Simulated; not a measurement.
A self-consistent single point of SrZnIn₃ (I4mm, 5 atoms in the cell) with the unnamed code

Method: LDA (PW92), PAW files made with PBE (plane waves; the unnamed code).

Input:

Unnamed-code input:
```yaml
# SrZnIn3
crystal:
  lattice:
    - [-2.337554, 2.337554, 6.121009]
    - [2.337554, -2.337554, 6.121009]
    - [2.337554, 2.337554, -6.121009]
  atoms:
    - { symbol: Sr, position: [0.004780, 0.004780, 0.000000] }
    - { symbol: Zn, position: [0.613970, 0.613970, 0.000000] }
    - { symbol: In, position: [0.741980, 0.241980, 0.500000] }
    - { symbol: In, position: [0.241980, 0.741980, 0.500000] }
    - { symbol: In, position: [0.397300, 0.397300, 0.000000] }
kpoints:
  mp_grid: { grid: [5, 5, 5] }
hamiltonian:
  xc: lda
  pseudopotentials: { paw: { folder: ./paw }, kind: paw }
scf:
  occupations: { method: fermi_dirac, width: 0.1 eV }
output:
  forces: true
  eigenvalues: true
  stress: true
```

The program printed (abridged):

```
WARN basis.ecutwfc = 420 eV, the default
basis.fft_grid_basis auto: the FFT boxes are laid along the combinations [[1, 0, 1], [0, 1, 1], [0, 0, 1]] of the cell's own vectors, 4.675, 4.675 and 6.957 Å …
Pseudopotentials: kind: paw
Pseudopotential: Sr, paw, valence charge 10
Pseudopotential: Zn, paw, valence charge 12
Pseudopotential: In, paw, valence charge 13
Crystal: 5 atoms, lattice volume = 133.785 Å³
Basis set: ecut = 420 eV, 2605 PW (Γ), FFT grids on a1+a3, a2+a3, a3
Bands: 37, of which v1, the nominal top of the filled ones, is band 31 counted from 1 (30 counted from 0)
Symmetry: 8 space group operations
Space group: I4mm (ITA 107), of the structure as read, at distance tolerance 5.1e-5 Å
k-points: 18 of 125 (time reversal used)
PAW frozen core: Sr, regenerated for the run's functional, and the local potential with it
PAW frozen core: Zn, regenerated for the run's functional, and the local potential with it
PAW frozen core: In, regenerated for the run's functional, and the local potential with it
Initial density: superposition of atomic densities (chi_scale 0.1, normalization cell, long waves kept (reshape's long-wave potential 0.01 eV rms))
Initial wavefunctions: pseudopotential atomic-orbital guess
Eigensolver: davidson
Functional: x = slater, c = lda
SCF iter   1: F=—  HF=-23065.207899 eV  |F-HF|=—  |Δ(HF+E_count)|=         —  Δρ=3.95e-2  dr2=4.07e0  ethr=3.10e-3  ⟨swp⟩=9.8  Hψ=3761  notcnv=0
all-band conjugate gradients solve this SCF's bands
preconditioner: auto → Kerker (q_TF=auto, 2.394 Å⁻¹)
SCF iter   2: F=—  HF=-23064.286046 eV  |F-HF|=—  |Δ(HF+E_count)|=   9.22e-1  Δρ=1.87e-2  dr2=1.20e0  ethr=3.10e-3  ⟨swp⟩=3.0  Hψ=1512  notcnv=0
SCF iter   3: F=—  HF=-23064.074156 eV  |F-HF|=—  |Δ(HF+E_count)|=   2.12e-1  Δρ=1.33e-2  dr2=3.96e-1  ethr=1.96e-3  ⟨swp⟩=3.0  Hψ=1198  notcnv=0
SCF iter   4: F=—  HF=-23063.968589 eV  |F-HF|=—  |Δ(HF+E_count)|=   1.06e-1  Δρ=5.04e-3  dr2=5.92e-2  ethr=6.49e-4  ⟨swp⟩=3.0  Hψ=1069  notcnv=0
SCF iter   5: F=—  HF=-23063.954223 eV  |F-HF|=—  |Δ(HF+E_count)|=   1.44e-2  Δρ=1.84e-3  dr2=5.83e-3  ethr=9.70e-5  ⟨swp⟩=2.2  Hψ=987  notcnv=0
SCF iter   6: F=—  HF=-23063.952743 eV  |F-HF|=—  |Δ(HF+E_count)|=   1.48e-3  Δρ=6.44e-4  dr2=3.82e-4  ethr=9.56e-6  ⟨swp⟩=2.0  Hψ=876  notcnv=0
SCF iter   7: F=—  HF=-23063.952820 eV  |F-HF|=—  |Δ(HF+E_count)|=   7.70e-5  Δρ=2.22e-4  dr2=9.57e-5  ethr=6.27e-7  ⟨swp⟩=2.0  Hψ=772  notcnv=0
SCF iter   8: F=—  HF=-23063.952775 eV  |F-HF|=—  |Δ(HF+E_count)|=   4.52e-5  Δρ=6.58e-5  dr2=4.09e-6  ethr=1.57e-7  ⟨swp⟩=2.0  Hψ=887  notcnv=0
SCF iter   9: F=—  HF=-23063.952776 eV  |F-HF|=—  |Δ(HF+E_count)|=   7.89e-7  Δρ=1.26e-5  dr2=3.12e-7  ethr=6.70e-9  ⟨swp⟩=2.1  Hψ=1195  notcnv=0
SCF iter  10: F=-23063.952776 eV  HF=-23063.952776 eV  |F-HF|=3.64e-8  |Δ(HF+E_count)|=   4.41e-8  Δρ=4.47e-6  dr2=5.63e-8  ethr=1.64e-10  ⟨swp⟩=7.8  Hψ=3311  notcnv=0
SCF 1 converged in 10 iterations: F = -23063.952776 eV  dr2 = 5.63e-8
SCF converged after 10 iterations
Free energy (F): -23063.952776 eV
Harris-Foulkes:  -23063.952776 eV  (|F-HF|=3.64e-8)
Internal energy: -23063.896534 eV  (E = F + TS)
E sigma→0 (E₀):  -23063.924655 eV
Entropy (-TS):   -0.056242 eV (-11.248 meV/atom)
Fermi energy:    9.017165 eV
--- Per-component energies (eV) ---
  E_band       = -178.262555
  E_kinetic    = 1037.129917
  E_local      = -6203.185889  (includes V_loc(G=0)·N_el)
  E_nonlocal   = 2043.309033
  E_hartree    = 2359.006433
  E_xc         = -679.007374
  E_vxc        = -480.662303  (∫ρ·V_xc dr)
  E_paw        = -16618.976985  (= ΣΔE_a)
  E_vpaw       = -1292.865554  (= ΣTr[D̂ρ^β])
  E_aug_tail   = -0.000057  (compensation charges beyond the density's cutoff)
  E_ewald      = -5004.876493
  E_core_change = 2.704882  (= ΣΔE_core)
  E_smearing   = -0.056242  (= −TS)
  E_closure    = 0.000000  (closes the sum)
  Σ components = -23063.952776   (vs F -23063.952776, Δ=0.00e0)
--- Forces (eV/Å), atoms counted from 1 ---
  atom   1  Sr    -0.00000000     0.00000000     0.03988741
  atom   2  Zn     0.00000000     0.00000000     0.07088917
  atom   3  In     0.00000000     0.00000000    -0.02600938
  atom   4  In    -0.00000000    -0.00000000    -0.02600938
  atom   5  In    -0.00000000     0.00000000    -0.05862254
  max |Σ_I F_I| component: 1.35e-4 eV/Å
--- Stress (GPa, compression-positive) ---
       -3.629794       0.000000      -0.000000
        0.000000      -3.629794      -0.000000
       -0.000000       0.000000      -5.166770
  P = ⅓ Tr σ = -4.1421 GPa (-41.421 kbar)
  The stress holds the Pulay correction. Without it, at fixed plane waves, as pw.x and ABINIT print it: P = -4.1585 GPa
--- Band table (eV; the first three rows and the last of 18) ---
  k-point 0: bands = ["-26.8470", "-8.9067", "-8.8437", "-8.8437", "-5.6159", "-5.5848", "-5.5743", "-5.5743", "-5.4501", "-5.4158", "-5.2829", "-5.2829", "-5.2539", "-5.2045", "-5.2022", "-5.0833", "-5.0685", "-5.0685", "-5.0531", "0.0819", [...]
  k-point 1: bands = ["-26.8460", "-8.9026", "-8.8627", "-8.8590", "-5.5959", "-5.5508", "-5.5310", "-5.5000", "-5.4192", "-5.3948", "-5.3481", "-5.2749", "-5.2395", "-5.2291", "-5.2090", "-5.1792", "-5.1167", "-5.0847", "-5.0457", "0.6420", [...]
  k-point 2: bands = ["-26.8444", "-8.8983", "-8.8858", "-8.8833", "-5.5464", "-5.5253", "-5.4707", "-5.4642", "-5.4257", "-5.4044", "-5.3991", "-5.3402", "-5.2349", "-5.2298", "-5.2040", "-5.1933", "-5.1310", "-5.1058", "-5.0360", "1.5692", [...]
  k-point 17: bands = ["-26.8465", "-8.9073", "-8.8619", "-8.8425", "-5.5903", "-5.5898", "-5.5526", "-5.5360", "-5.4179", "-5.4135", "-5.3140", "-5.2904", "-5.2299", "-5.2283", "-5.1964", "-5.1184", "-5.1130", "-5.0759", "-5.0565", "0.7933", [...]
```

The run converged in 10 iterations.

The starting cell comes from a database of computed structures (which also holds hypothetical and non-ambient phases and stackings), without a prior relaxation at this level. Its lattice was rescaled by a random factor within 2.5 % of one. With a pressure of about -4 GPa the cell is away from its equilibrium volume at this level. The unnamed code's pressure includes its estimate of the finite-basis (Pulay) stress.
